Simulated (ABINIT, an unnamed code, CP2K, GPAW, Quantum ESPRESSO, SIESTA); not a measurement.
**One structure in several programs: HgS (F-43m, 2 atoms in the cell)**

Self-consistent single point.

```yaml
crystal:
  lattice:
    - [0.00000, 2.92363, 2.92363]
    - [2.92363, 0.00000, 2.92363]
    - [2.92363, 2.92363, 0.00000]
  atoms:
    - { symbol: Hg, position: [0.00000, 0.00000, 0.00000] }
    - { symbol: S, position: [0.25000, 0.25000, 0.25000] }
```

All programs got the same cell, k-point mesh and kind of occupations (in the unnamed code's words: kpoints.mp_grid.grid = 13 13 13; scf.occupations.method = fermi_dirac; scf.occupations.width = 0.05 eV); potentials, basis and cutoffs are each program's usual ones.

```csv
code,model,pressure (GPa),k-points,cutoff
ABINIT,"PBE, norm-conserving pseudopotentials (PseudoDojo nc-sr-05 PBE standard)",4.31,84,33 Ha
GPAW,"PBE, GPAW PAW datasets PBE (gpaw-data 1.0.1)",4.95,84,600 eV
Quantum ESPRESSO,"PBE, GBRV 1.5 ultrasoft (PBE) pseudopotentials",4.67,84,40 Ry
CP2K,"PBE, GPW, DZVP-MOLOPT-SR-GTH basis, GTH-PBE potentials (GTH_POTENTIALS)",5.24,1099,grid 500 Ry
SIESTA,"GGA PBE, numerical atomic orbitals TZP, PseudoDojo PBE standard norm-conserving potentials (rewritten from UPF to PSML)",3.34,1099,grid 350 Ry
unnamed code,"PBE, default PAW files",4.37,84,default
```

No clean gap comes from ABINIT, GPAW, Quantum ESPRESSO, CP2K, SIESTA and the unnamed code: levels at the Fermi energy touch, overlap or are partly filled at this smearing.

The spread over the programs that give each value: pressure within 1.90 GPa.

The starting cell comes from a database of computed structures (which also holds hypothetical and non-ambient phases and stackings), without a prior relaxation at this level. Its lattice was rescaled by a random factor within 2.5 % of one. On the unnamed code's run: Spin-orbit coupling is off. In the base run, with a pressure of about 4 GPa the cell is away from its equilibrium volume at this level. The run gives no clean gap (levels at the Fermi energy touch, overlap or are partly filled at this smearing), which alone does not show that the compound is a metal.

Problem. Why do the programs differ, and what cannot be compared?

Solution. Differences of this kind can come from the potentials, where these differ, and from what each basis and cutoff leave unconverged. The valence holds different numbers of electrons (ABINIT 26, GPAW 24, Quantum ESPRESSO 18, CP2K 18, SIESTA 26, the unnamed code 26). The zero of total energies and Fermi levels follows the potentials and each program's conventions, so they are not compared here. CP2K and SIESTA use small atom-centred bases, whose incompleteness enters pressures, forces and empty levels differently from a plane-wave cutoff. The unnamed code's pressure is given at a fixed set of plane waves, as the other plane-wave codes print theirs; with its correction for the finite basis it is 4.41 GPa. The programs reduce the same mesh by symmetry to different extents, which changes the work and not the result. In the pressure, SIESTA (by 1.18) lies more than 1 GPa from the median of the plane-wave programs.

Left out of this page: Elk and FLEUR (not drawn, or without a comparable value).

Keys are those of the unnamed code.
